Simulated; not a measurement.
Start of a relaxation of (GaAs)7/(InP)7 zinc blende (110) superlattice on InP:

```xyz
28
Lattice="4.2148 0.0000 0.0000 0.0000 5.9557 0.0000 0.0000 0.0000 28.6196" Properties=species:S:1:pos:R:3 pbc="T T T"
Ga     0.0000     0.0000     0.0000
As     2.1074     1.4889     0.0000
Ga     2.1074     2.9779     1.9811
As     0.0000     4.4668     1.9811
Ga     0.0000     0.0000     3.9623
As     2.1074     1.4889     3.9623
Ga     2.1074     2.9779     5.9434
As     0.0000     4.4668     5.9434
Ga     0.0000     0.0000     7.9246
As     2.1074     1.4889     7.9246
Ga     2.1074     2.9779     9.9057
As     0.0000     4.4668     9.9057
Ga     0.0000     0.0000    11.8869
As     2.1074     1.4889    11.8869
In     2.1074     2.9779    13.9311
P      0.0000     4.4668    13.9311
In     0.0000     0.0000    16.0385
P      2.1074     1.4889    16.0385
In     2.1074     2.9779    18.1459
P      0.0000     4.4668    18.1459
In     0.0000     0.0000    20.2533
P      2.1074     1.4889    20.2533
In     2.1074     2.9779    22.3606
P      0.0000     4.4668    22.3606
In     0.0000     0.0000    24.4680
P      2.1074     1.4889    24.4680
In     2.1074     2.9779    26.5754
P      0.0000     4.4668    26.5754
```

Method: PBE (plane waves to 420 eV, PAW). No spin–orbit coupling. Its k-point mesh 7×5×1, Fermi–Dirac width 0.01 eV.

Held fixed: cell quantities a, b, angles; free forces relaxed under 0.02 eV/Å.

**Question.** What does it relax into, and how much energy is released?

**Answer.** The energy falls by 0.315 eV, and the end has space group Pmm2, which the start had and the run cannot lower.

```xyz
28
Lattice="4.2148 0.0000 0.0000 0.0000 5.9557 0.0000 0.0000 0.0000 28.7313" Properties=species:S:1:pos:R:3 pbc="T T T"
Ga     0.0000    -0.0626    -0.0404
As     2.1074     1.3675     0.0062
Ga     2.1074     2.9030     1.9813
As     0.0000     4.3556     1.9530
Ga     0.0000    -0.0763     3.9596
As     2.1074     1.3805     3.9725
Ga     2.1074     2.9019     5.9666
As     0.0000     4.3599     5.9666
Ga     0.0000    -0.0763     7.9736
As     2.1074     1.3805     7.9607
Ga     2.1074     2.9030     9.9519
As     0.0000     4.3556     9.9802
Ga     0.0000    -0.0626    11.9736
As     2.1074     1.3675    11.9270
In     2.1074     3.0510    14.0098
P      0.0000     4.5639    13.9719
In     0.0000     0.0931    16.0985
P      2.1074     1.5843    16.1292
In     2.1074     3.0741    18.2308
P      0.0000     4.5641    18.2170
In     0.0000     0.0943    20.3322
P      2.1074     1.5827    20.3322
In     2.1074     3.0741    22.4337
P      0.0000     4.5641    22.4475
In     0.0000     0.0931    24.5660
P      2.1074     1.5843    24.5353
In     2.1074     3.0510    26.6547
P      0.0000     4.5639    26.6926
```
